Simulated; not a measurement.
An input (r2SCAN, no SOC):

Input:
```yaml
crystal:
  lattice:
    - [2.7045625211, 0, 0]
    - [-1.3522812606, 2.3422198494, 0]
    - [0, 0, 4.2600880658]
  atoms:
    - { symbol: Ru, position: [0.3333333333, 0.6666666667, 0.75] }
    - { symbol: Ru, position: [0.6666666667, 0.3333333333, 0.25] }
basis: { ecutwfc: 500, ecutrho_ratio: 4, xc_grid: 4, fft_grid_basis: typed }
kpoints: { mp_grid: { grid: [20, 20, 11] } }
hamiltonian:
  xc: r2scan
  dispersion: none
  pseudopotentials: { kind: paw }
scf: { occupations: { method: fermi_dirac, width: 0.05 } }
relax: { f_tol: 0.005, max_steps: 50, cell: { stress_tol: 0.01, sigma_target: [0, 0, -1, 0, 0, 0] } }
output: { forces: true, stress: true }
checkpoint: { write: state.ck, write_every: 1000 }
```

Which symmetry and how many k-points will the program report, and about how many plane waves at Γ?

Space group P63/mmc (ITA 194) with 24 operations, k-points 264 of 4400, and 687 plane waves at Γ.

And the relaxed lattice constants?

a = 2.7036 Å and c = 4.2670 Å: the cell lengthens along the pull and narrows slightly across it.

Load acts through the strain it causes; cell and atoms are relaxed under it. sigma_target is in GPa, compression positive, in the order xx, yy, zz, yz, xz, xy. Stability under load was not tested beyond the relaxation. All final runs are without spin polarisation. The cell was made from Ru in the hcp (Mg type) structure (space group P6_3/mmc, No. 194) by this change: uniaxial stress, 1 GPa tension along z.
